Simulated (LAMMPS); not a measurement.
Symmetric tilt boundaries about [001] in InP (zinc blende) at 0 K, each the lowest of many starting structures.

Model: classical force field (static), pair style vashishta, file InP.vashishta; code LAMMPS.

```csv
rotation (°),energy,Σ,excess volume,plane
22.6,0.849 J/m²,13,0.41 Å,(510)
36.9,1.01 J/m²,5,0.44 Å,(310)
43.6,1.07 J/m²,29,0.47 Å,(520)
53.1,1.07 J/m²,5,0.40 Å,(210)
73.7,0.982 J/m²,25,1.29 Å,(430)
79.6,0.893 J/m²,61,1.17 Å,(650)
```

Caution (row 22.6): the lowest energy was reached by under three starts, so a lower structure may have been missed.

Caution: in zinc blende a boundary also has a polarity. Here the second grain is the first one turned about [001] by the listed angle. A turn of 90° swaps the In and P sublattices, so towards 90° the boundary becomes an inversion domain boundary, not a perfect crystal, and (430) and (650) aren't ordinary low-angle boundaries.

Caution (planes (520), (210) and (430)): these cells hold two more In than P atoms, so their energies depend on how the excess In is counted and aren't strictly comparable with those of the other rows, whose cells are stoichiometric.
